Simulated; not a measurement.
# Formation energies alloys and ordered compounds

Each is the energy of the compound less that of its elements in their usual solids (graphite, black P, α-B, solid Br, I and Hg) or diatomic gases, per atom. Values in eV/atom.

Plane-wave PAW calculations with the program, its default PAW set, cutoff 420 eV, 500 eV for r2SCAN. The structures are at rest with PBE+D3(BJ); other levels are single points on them. Neutral cells; Fermi-Dirac smearing of at most 0.10 eV in the solids, energies taken to zero width. The lattices are those relaxed with PBE+D3(BJ), so at other levels the solids can be strained, which adds to the spread. A dispersion term (D3(BJ), or D4 for r2SCAN) was computed beside these levels and is taken off wherever the name lacks it. The PAW files were made for PBE and serve at the other functionals too. Space groups of crystals are read within 0.01 Å. Static lattices, no vibrational contributions. No structure search was made; lower ones may exist. Spin-orbit coupling is left out. † marks rows with a model cell or a structure that isn't matched here to a measured phase.

```tsv
system	PBE	PBE+D3(BJ)	r2SCAN	r2SCAN+D4	PBEsol
RbAl13 (Pm-3m) †	0.16	0.21	0.18	0.20	0.19
KAl13 (Fm-3) †	0.28	0.35	0.30	0.33	0.32
KAl13 (Pm-3m) †	0.16	0.21	0.18	0.20	0.19
InBi (P4/nmm) †	-0.01	-0.02	-0.01	-0.01	-0.01
```

Shifts between the levels in this table:
- PBE+D3(BJ) less PBE: mean 0.04, median 0.05, from -0.01 to 0.07 eV/atom.
- r2SCAN less PBE: mean 0.01, median 0.02, from 0.00 to 0.02 eV/atom.
- r2SCAN+D4 less PBE: mean 0.03, median 0.04, from -0.01 to 0.05 eV/atom.
- PBEsol less PBE: mean 0.02, median 0.03, from -0.01 to 0.03 eV/atom.

The four rows are a draw from the systems computed at all these levels, not a survey.
